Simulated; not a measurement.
Data:

```
CELL_PARAMETERS angstrom
      0.00000     3.30117     3.18476
      3.30117     0.00000     3.18476
      3.30117     3.30117     0.00000
ATOMIC_POSITIONS crystal
  Sn 0.00000 0.00000 0.00000
  Sn 0.25000 0.25000 0.25000
```

Method: PBEsol, rigid bands (plane waves, PAW, scalar-relativistic). Condition of this run: uniaxial stress zz = 1 GPa (compression positive) (the target of the relaxation). How the cell was made: cell and atoms relaxed with PBEsol, then loaded as said.

Task: Is this a good metal at this level?

Result: No. No gap shows. The missing gap isn't in itself an error: this is grey tin (diamond type, slightly strained), which unstrained is a zero-gap semimetal in experiment too. On a 12 × 12 × 12 k-mesh, coarse for so small a Fermi surface, N(E_F) = 0.127 states/eV a cell at 300 K and the Drude plasma energy along the best axis is 1.24 eV, several times under that of a simple or noble metal.

Spin-orbit coupling is left out; it can open or close a small gap.
